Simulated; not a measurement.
# WSe2, response to strain

Start from WSe₂ in the 2H-MoS2 type structure (space group P6_3/mmc, No. 194; a = 3.279 Å, c = 12.786 Å; layered, stacked along the Cartesian z axis). Axes: x lies along a and z along c of the hexagonal cell.

Strains are applied to the cell and any free atomic positions relax; under biaxial strain the out-of-plane vector relaxes too; under stress the whole cell relaxes.

Levels (PAW, earlier PAW set): PBE-D3(BJ) (420 eV, no spin-orbit coupling); r2SCAN+rVV10 (500 eV, no SOC).

The base cell above is that of PBE-D3(BJ); each level relaxes its own structures.

| case | smallest direct gap, PBE-D3(BJ) | smallest direct gap, r2SCAN+rVV10 |
|---|---|---|
| biaxial strain +2.46 %, plane normal [001], relaxed out of plane | 1.28 eV | 1.33 eV |
| uniaxial strain ε_xx = −1.62 % | 1.67 eV | 1.72 eV |
| uniaxial stress, 1 GPa compression along x | 1.59 eV | 1.64 eV |

PBE-D3(BJ) lies below r2SCAN+rVV10 in every row, by 0.05 eV to 0.05 eV. They put the cases in the same order.

With W present, leaving out spin-orbit coupling can change the band edges. Beyond what the load breaks, stability against distortions was not tested.
